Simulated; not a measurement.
Consider CsSnBr₃ in the cubic perovskite structure (space group Pm-3m, No. 221).

```yaml
crystal:
  lattice:
    - [5.89642, 0.00000, 0.00000]
    - [0.00000, 5.89642, 0.00000]
    - [0.00000, 0.00000, 5.89642]
  atoms:
    - { symbol: Cs, position: [0.00000, 0.00000, 0.00000] }
    - { symbol: Sn, position: [0.50000, 0.50000, 0.50000] }
    - { symbol: Br, position: [0.00000, 0.50000, 0.50000] }
    - { symbol: Br, position: [0.50000, 0.50000, 0.00000] }
    - { symbol: Br, position: [0.50000, 0.00000, 0.50000] }
```

Cartesian axes are those of the cell as printed.

Computed with PBE (PAW; 420 eV plane waves; spin-orbit coupling left out).

The change: a pure shear with ε_yz = ε_zy = 0.0389; the atoms relax in the strained cell.

Question: Predict the stress tensor and what it implies for the stiffness.

Answer: Stress of the strained cell less that of the base (GPa, compression positive):
```
   0.01    0.00    0.00
   0.00    0.02   -0.41
   0.00   -0.41    0.02
```

Then −Δσ/γ with γ = 2ε = 0.0778 gives secant stiffness values (nonlinear terms included at this strain): C44 ≈ 5.3 GPa.

As a check, the harmonic strain energy −½ V₀ Δσ:ε is 4.1 meV/atom; the computed energy rise is 4.0 meV/atom.

No phonon test of stability was made. Many cubic perovskites are stable only at high temperature; tilts and polar distortions were not tested.
